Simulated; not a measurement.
Data:

```
KNiF3
1.0
    3.94206     0.00000     0.00000
    0.00000     3.94206     0.00000
    0.00000     0.00000     4.03878
K Ni F
1 1 3
Cartesian
  0.00000   0.00000   0.00000
  1.97103   1.97103   2.01939
  0.00000   1.97103   2.01939
  1.97103   0.00000   2.01939
  1.97103   1.97103   0.00000
```

Spin-polarised, with starting moments of sign K0 Ni+ F0 F0 F0.

The values are results of PBEsol (plane waves to 420 eV, PAW, no spin-orbit coupling), not measurements. Settings: 8×8×8 k-points, 0.05 eV Fermi–Dirac smearing.

Task: Predict the gap character, band gap and largest site moment.

Result: 
```json
{
 "gap_character": "indirect, A → Γ",
 "band_gap": "0.24 eV",
 "largest_site_moment": "1.66 μB"
}
```

The cells carry an imposed strain or load. Stability against distortions was not tested. No Hubbard U is applied and the magnetic state is the run's own (KNiF3 ferromagnetic); other magnetic orders, which need larger cells, were not tried and can change the gap. A gap here joins edges of opposite spin (a spin-flip gap). The cell was made from KNiF₃ in the cubic perovskite structure (space group Pm-3m, No. 221; ferromagnetic) by this change: biaxial strain −1.48 %, plane normal [001], relaxed out of plane. Many cubic perovskites are stable only at high temperature; tilts and polar distortions were not tested. A zero or small gap of KNiF3 under biaxial strain −1.48 %, plane normal [001], relaxed out of plane can be the functional's error rather than a property of the material.

The program is a code for electronic structure.
